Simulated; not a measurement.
The parent structure is YN in the rock salt structure (space group Fm-3m, No. 225; a = 4.856 Å). Axes: x, y, z lie along the cube axes.

The values are results of PBEsol, PAW, 420 eV (no SOC), not measurements.

For the base:

```
Property                               Value
---------------------  ---------------------
Valley order           X along ⟨100⟩ 0.08 eV
Valence-band top at Γ    0.00, 0.00, 0.00 eV
```

It is then changed as follows: uniaxial strain ε_zz = +2.00 %, all other strain components held at zero, atoms relaxed at fixed cell.

Task: What does the calculation give for the valley order, stress and valence-band top at Γ after the change?

Result: The valley order (the lowest conduction-band minima on the path, energy above the VBM, named in the base's zone) changes from X along ⟨100⟩ 0.08 eV to X along [100] 0.07 eV; X along [001] 0.12 eV; the stress (xx, yy, zz, yz, xz, xy; compression positive) is (-1.60, -1.60, -6.15, 0.00, 0.00, 0.00) GPa; the valence-band top at Γ (three highest levels, from the VBM) changes from 0.00, 0.00, 0.00 eV to 0.00, 0.00, -0.09 eV.

The levels and masses belong to the bands next to the band gap. No phonon test of stability was made.
